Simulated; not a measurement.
W: element substitutions

The reference is W in the bcc (W type) structure (space group Im-3m, No. 229; a = 3.1545 Å).

Each row replaces one element on all its sites; cell and atoms are relaxed.

Method: PBEsol (PAW, no spin-orbit coupling), earlier PAW set.

Before the change:

```
Quantity                         Value
-----------------------------  -------
Shortest interatomic distance  2.732 Å
```

Question: The aim is a shortest interatomic distance between 1.871 Å and 2.071 Å. Which of these changes reaches it?
A) W → Bi
B) W → Cr
C) W → B

Answer: C, W → B. It gives 1.989 Å; W → Bi gives 3.393 Å; W → Cr gives 2.437 Å. Changes not listed may reach it too

No phonon test of stability was made. As relaxed here, B is a hypothetical phase, not in the database extracts checked. For Bi in this form, whether it has been made was not checked. Seeded moments were not kept for W → Cr. The final runs are not spin-polarised. Real Cr is antiferromagnetic at low temperature and ambient pressure, an order that this cell doesn't hold. This is not the structure that Bi has at room temperature and ambient pressure.
